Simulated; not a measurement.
Output of an unnamed-code run (abridged):

```
WARN the atoms were moved onto the symmetric positions of the space group found under crystal.symmetry.tolerance 1.0e-5 (fractional …
WARN basis.ecutwfc = 420 eV, the default
Pseudopotentials: kind: paw
Pseudopotential: Ti, paw, valence charge 12
Pseudopotential: Zn, paw, valence charge 12
Crystal: 8 atoms, lattice volume = 116.761 Å³
Basis set: ecut = 420 eV, 2283 PW (Γ), exchange–correlation on 80×80×60 points (8 copies of the dense FFT grid, shifted against one another)
Bands: 58, of which v1, the nominal top of the filled ones, is band 48 counted from 1 (47 counted from 0)
Symmetry: 24 space group operations
Space group: P63/mmc (ITA 194), of the structure as read, at distance tolerance 4.9e-5 Å
k-points: 15 of 125
PAW frozen core: Ti, regenerated for the run's functional, and the local potential with it
PAW frozen core: Zn, regenerated for the run's functional, and the local potential with it
Initial density: superposition of atomic densities (chi_scale 0.1, normalization cell, long waves kept (reshape's long-wave potential 0.00 eV rms))
Initial wavefunctions: pseudopotential atomic-orbital guess
Eigensolver: davidson
Functional: x = pbesol(κ = 0.804, μ = 0.12345679012345678), c = pbesol(β = 0.046)
SCF iter   1: F=—  HF=-24638.128642 eV  |F-HF|=—  |Δ(HF+E_count)|=         —  Δρ=1.06e-1  dr2=1.54e1  ethr=3.10e-3  ⟨swp⟩=6.0  Hψ=3605  notcnv=0
all-band conjugate gradients solve this SCF's bands
preconditioner: auto → Kerker (q_TF=auto, 2.641 Å⁻¹)
SCF iter   2: F=—  HF=-24635.730900 eV  |F-HF|=—  |Δ(HF+E_count)|=    2.40e0  Δρ=3.02e-2  dr2=2.70e0  ethr=3.10e-3  ⟨swp⟩=2.0  Hψ=1713  notcnv=0  defer=31
SCF iter   3: F=—  HF=-24635.174538 eV  |F-HF|=—  |Δ(HF+E_count)|=   5.56e-1  Δρ=2.04e-2  dr2=1.06e0  ethr=2.81e-3  ⟨swp⟩=2.1  Hψ=1145  notcnv=0  defer=31
SCF iter   4: F=—  HF=-24634.960944 eV  |F-HF|=—  |Δ(HF+E_count)|=   2.14e-1  Δρ=7.19e-3  dr2=4.82e-2  ethr=1.11e-3  ⟨swp⟩=2.1  Hψ=1543  notcnv=0  defer=31
SCF iter   5: F=—  HF=-24634.966232 eV  |F-HF|=—  |Δ(HF+E_count)|=   5.29e-3  Δρ=2.81e-3  dr2=8.03e-3  ethr=5.02e-5  ⟨swp⟩=2.0  Hψ=1650  notcnv=0  defer=32
SCF iter   6: F=—  HF=-24634.964547 eV  |F-HF|=—  |Δ(HF+E_count)|=   1.68e-3  Δρ=5.12e-4  dr2=4.95e-4  ethr=8.36e-6  ⟨swp⟩=2.0  Hψ=1418  notcnv=0  defer=32
SCF iter   7: F=—  HF=-24634.964592 eV  |F-HF|=—  |Δ(HF+E_count)|=   4.51e-5  Δρ=2.24e-4  dr2=6.10e-5  ethr=5.16e-7  ⟨swp⟩=2.0  Hψ=1437  notcnv=0  defer=32
SCF iter   8: F=—  HF=-24634.964594 eV  |F-HF|=—  |Δ(HF+E_count)|=   2.11e-6  Δρ=3.74e-5  dr2=1.75e-6  ethr=6.36e-8  ⟨swp⟩=2.0  Hψ=1407  notcnv=0  defer=32
SCF iter   9: F=-24634.964593 eV  HF=-24634.964593 eV  |F-HF|=3.73e-8  |Δ(HF+E_count)|=   2.73e-7  Δρ=8.41e-6  dr2=4.94e-8  ethr=1.04e-10  ⟨swp⟩=10.9  Hψ=4047  notcnv=0
SCF 1 converged in 9 iterations: F = -24634.964593 eV  dr2 = 4.94e-8
SCF converged after 9 iterations
Free energy (F): -24634.964593 eV
Harris-Foulkes:  -24634.964593 eV  (|F-HF|=3.73e-8)
Internal energy: -24634.952313 eV  (E = F + TS)
E sigma→0 (E₀):  -24634.958453 eV
Entropy (-TS):   -0.012280 eV (-1.535 meV/atom)
Fermi energy:    12.313510 eV
--- Per-component energies (eV) ---
  E_band       = 64.565674
  E_kinetic    = 1452.968998
  E_local      = -11910.452121  (includes V_loc(G=0)·N_el)
  E_nonlocal   = 5023.566477
  E_hartree    = 4470.238143
  E_xc         = -702.738110
  E_vxc        = -605.570973  (∫ρ·V_xc dr)
  E_paw        = -13177.077572  (= ΣΔE_a)
  E_vpaw       = -2836.434097  (= ΣTr[D̂ρ^β])
  E_aug_tail   = -0.001733  (compensation charges beyond the density's cutoff)
  E_ewald      = -9796.519301
  E_core_change = 5.062904  (= ΣΔE_core)
  E_smearing   = -0.012280  (= −TS)
  E_closure    = 0.000000  (closes the sum)
  Σ components = -24634.964593   (vs F -24634.964593, Δ=0.00e0)
--- Forces (eV/Å), atoms counted from 1 ---
  atom   1  Ti     0.00000000    -0.00000000     0.00000000
  atom   2  Ti    -0.00000000     0.00000000     0.00000000
  atom   3  Zn     0.01647570     0.00951225     0.00000000
  atom   4  Zn    -0.01647570    -0.00951225     0.00000000
  atom   5  Zn     0.00000000     0.01902450     0.00000000
  atom   6  Zn    -0.00000000    -0.01902450     0.00000000
  atom   7  Zn    -0.01647570     0.00951225     0.00000000
  atom   8  Zn     0.01647570    -0.00951225     0.00000000
  max |Σ_I F_I| component: 1.73e-17 eV/Å
--- Stress (GPa, compression-positive) ---
       -3.188183      -0.000000       0.000000
       -0.000000      -3.188183       0.000000
        0.000000       0.000000      -3.753329
  P = ⅓ Tr σ = -3.3766 GPa (-33.766 kbar)
  The stress holds the Pulay correction. Without it, at fixed plane waves, as pw.x and ABINIT print it: P = -3.4585 GPa
--- Band table (eV; the first three rows and the last of 15) ---
  k-point 0: bands = ["-44.4107", "-44.4076", "-20.8626", "-20.8473", "-20.7750", "-20.7750", "-20.7573", "-20.7573", "2.6050", "4.4570", "4.4883", "4.4976", "4.5404", "4.5404", "4.6162", "4.6162", "4.6965", "4.7706", "4.7706", "4.9452", "5.0439", [...]
  k-point 1: bands = ["-44.4103", "-44.4078", "-20.8636", "-20.8512", "-20.7730", "-20.7730", "-20.7587", "-20.7587", "2.9451", "4.3988", "4.4896", "4.4990", "4.4990", "4.5249", "4.5958", "4.5958", "4.8352", "4.8911", "4.8911", "4.9384", "4.9384", [...]
  k-point 2: bands = ["-44.4094", "-44.4084", "-20.8637", "-20.8590", "-20.7681", "-20.7681", "-20.7627", "-20.7627", "3.8259", "4.3161", "4.5006", "4.5006", "4.5458", "4.5961", "4.6598", "4.6598", "4.7647", "4.7647", "4.7980", "4.8738", "4.8738", [...]
  k-point 14: bands = ["-44.4089", "-44.4087", "-20.8631", "-20.8621", "-20.7700", "-20.7661", "-20.7644", "-20.7626", "4.4953", "4.5981", "4.6040", "4.6727", "4.7556", "4.7831", "4.8002", "4.8354", "4.9121", "4.9581", "4.9901", "5.0381", "5.0429", [...]
```

The structure:

```
CELL_PARAMETERS angstrom
      5.58929     0.00000     0.00000
     -2.79464     4.84047     0.00000
      0.00000     0.00000     4.31574
ATOMIC_POSITIONS crystal
  Ti 0.66667 0.33333 0.25000
  Ti 0.33333 0.66667 0.75000
  Zn 0.32954 0.16477 0.75000
  Zn 0.67046 0.83523 0.25000
  Zn 0.16477 0.32954 0.25000
  Zn 0.83523 0.67046 0.75000
  Zn 0.83523 0.16477 0.75000
  Zn 0.16477 0.83523 0.25000
```

Reconstruct the input of this run.

Other spellings and defaults could give the same log, and not every line can be read from it. The input that was run (DFT, PBEsol, plane waves, PAW files made with PBE):

Unnamed-code input:
```yaml
# TiZn3
crystal:
  lattice:
    - [5.58928900, 0.00000000, 0.00000000]
    - [-2.79464400, 4.84046600, 0.00000000]
    - [0.00000000, 0.00000000, 4.31573600]
  atoms:
    - { symbol: Ti, position: [0.66666700, 0.33333300, 0.25000000] }
    - { symbol: Ti, position: [0.33333300, 0.66666700, 0.75000000] }
    - { symbol: Zn, position: [0.32954000, 0.16477000, 0.75000000] }
    - { symbol: Zn, position: [0.67046000, 0.83523000, 0.25000000] }
    - { symbol: Zn, position: [0.16477000, 0.32954000, 0.25000000] }
    - { symbol: Zn, position: [0.83523000, 0.67046000, 0.75000000] }
    - { symbol: Zn, position: [0.83523000, 0.16477000, 0.75000000] }
    - { symbol: Zn, position: [0.16477000, 0.83523000, 0.25000000] }
kpoints:
  mp_grid: { grid: [5, 5, 5] }
hamiltonian:
  xc: pbesol
  pseudopotentials: { paw: { folder: ./paw }, kind: paw }
scf:
  occupations: { method: gaussian, width: 0.1 eV }
output:
  forces: true
  eigenvalues: true
  stress: true
```

The starting cell comes from a database of computed structures (which also holds hypothetical and non-ambient phases and stackings), without a prior relaxation at this level. Its lattice was rescaled by a random factor within 2.5 % of one. Spin polarisation is off. With a pressure of about -3 GPa the cell is away from its equilibrium volume at this level. The unnamed code's pressure includes its estimate of the finite-basis (Pulay) stress.

The unnamed code is an electronic-structure program.
